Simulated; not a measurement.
CsSnBr₃ (Pm-3m, No. 221, 5 atoms in the cell; start mp-27214) was calculated with r²SCAN0 (plane waves, PAW).

Output (set-up and result lines):

```
WARN output.stress: scf.exx.energy_threshold = 1e-6 eV is looser than the 5e-8 eV advised for a stress under a hybrid functional (1e-8 eV for each atom of the …
Crystal: 5 atoms, lattice volume = 191.636 Å³
Basis set: ecut = 520 eV, 5137 PW (Γ), exchange–correlation on 135×135×135 points (27 copies of the dense FFT grid, shifted against one another)
Bands: 27, of which v1, the nominal top of the filled ones, is band 22 counted from 1 (21 counted from 0)
Symmetry: 48 space group operations
Space group: Pm-3m (ITA 221), of the structure as read, at distance tolerance 5.8e-5 Å
k-points: 10 of 64
Initial density: superposition of atomic densities (chi_scale 0.1, normalization cell, long waves kept (reshape's long-wave potential 0.00 eV rms))
Functional: x = r2scan, c = r2scan; τ floored in thin density (d = 2e-4 eV/Å³), warm-up for x = 0.75 r2scan + 0.25 exact, c = r2scan; τ floored in thin density (d = 2e-4 eV/Å³)
SCF iter   1: F=—  HF=-20110.714920 eV  |F-HF|=—  |Δ(HF+E_count)|=         —  Δρ=2.14e-2  dr2=1.56e0  dr2_τ=7.25e-3
SCF iter   2: F=—  HF=-20110.083264 eV  |F-HF|=—  |Δ(HF+E_count)|=   6.32e-1  Δρ=7.10e-3  dr2=1.30e-1  dr2_τ=2.05e-2
  ...
Crystal: 5 atoms, lattice volume = 191.636 Å³
Initial density: handed on by an earlier stage of this run
Functional: x = 0.75 r2scan + 0.25 exact, c = r2scan; τ floored in thin density (d = 2e-4 eV/Å³)
Crystal: 5 atoms, lattice volume = 191.636 Å³
SCF iter   4: F=—  HF=-20108.574231 eV  |F-HF|=—  |Δ(HF+E_count)|=   6.10e-8  Δρ=5.81e-7  dr2=1.00e-9  dr2_τ=2.64e-11
SCF iter   5: F=-20108.574231 eV  HF=-20108.574231 eV  |F-HF|=3.27e-11  |Δ(HF+E_count)|=  2.40e-10  Δρ=1.55e-7  dr2=1.60e-10  dr2_τ=3.14e-12
SCF 3 converged in 5 iterations: F = -20108.574231 eV  dr2 = 1.60e-10
Free energy (F): -20108.574231 eV
Internal energy: -20108.574231 eV  (E = F + TS)
E sigma→0 (E₀):  -20108.574231 eV
Fermi energy:    5.314256 eV
--- Forces (eV/Å), atoms counted from 1 ---
  atom   1  Cs    -0.00000000    -0.00000000    -0.00000000
  atom   2  Sn     0.00000000     0.00000000     0.00000000
  atom   3  Br    -0.00000000     0.00000000     0.00000000
  atom   4  Br     0.00000000    -0.00000000    -0.00000000
  atom   5  Br     0.00000000    -0.00000000     0.00000000
--- Stress (GPa, compression-positive) ---
        0.866354       0.000000       0.000000
       -0.000000       0.866354       0.000000
        0.000000       0.000000       0.866354
  P = ⅓ Tr σ = 0.8664 GPa (8.664 kbar)
```

### Question
Write an input file that could have produced this run (the log leaves some choices open).

### Answer
One answer among several that fit: 
Input:
```yaml
crystal:
  lattice:
    - [5.7653480717, 0.0, 0.0]
    - [0.0, 5.7653480717, 0.0]
    - [0.0, 0.0, 5.7653480717]
  atoms:
    - { symbol: Cs, position: [0.0, 0.0, 0.0] }
    - { symbol: Sn, position: [0.5, 0.5, 0.5] }
    - { symbol: Br, position: [0.5, 0.0, 0.5] }
    - { symbol: Br, position: [0.0, 0.5, 0.5] }
    - { symbol: Br, position: [0.5, 0.5, 0.0] }
basis:
  ecutwfc: 520
  ecutrho_ratio: 4
  xc_grid: 3
kpoints:
  mp_grid: { grid: [4, 4, 4] }
hamiltonian:
  xc: r2scan0
  dispersion: none
  pseudopotentials: { paw: { folder: ./paw }, kind: paw }
scf:
  occupations: { method: fermi_dirac, width: 0.01 }
  convergence: { dr2_threshold: 0.0000000005 }
output:
  forces: true
  stress: true
  eigenvalues: true
```

The PAW data were made under PBE.

Note: cell and atoms aren't relaxed at this level (pressure 0.9 GPa).

A start named mp-… is a Materials Project structure, which need not be a measured phase.
